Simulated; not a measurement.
# PbTiO3: pressure series

Base system: PbTiO₃ in the cubic perovskite structure (space group Pm-3m, No. 221; a = 3.919 Å).

Cell and atoms are relaxed at each pressure.

Computed with PBEsol, PAW, 420 eV (no spin-orbit coupling).

```tsv
pressure (GPa)	volume per atom (Å³/atom)
-2	12.171
-1	?
0	12.041
0.9	11.985
2.1	11.912
9	11.535
15	11.252
22.5	10.944
30	10.673
```

Problem. Fit the third-order Birch–Murnaghan form P(V) = (3B₀/2)[(V₀/V)^(7/3) − (V₀/V)^(5/3)]·[1 + (3/4)(B₀′ − 4)((V₀/V)^(2/3) − 1)] (squares taken in P) to the rows shown and predict the withheld row.

Solution. Least squares on the printed values gives V₀ = 12.041 Å³/atom, B₀ = 191 GPa, B₀′ = 4.4; this predicts 12.105 Å³/atom, and the run gives 12.105 Å³/atom, in agreement.

Load acts through the strain it causes; cell and atoms are relaxed under it. Whether these cells are dynamically stable was not tested. Competing high-pressure phases were not computed. The final runs are not spin-polarised. Many cubic perovskites are stable only at high temperature; tilts and polar distortions were not tested. This is not the structure that PbTiO3 has at room temperature and ambient pressure.
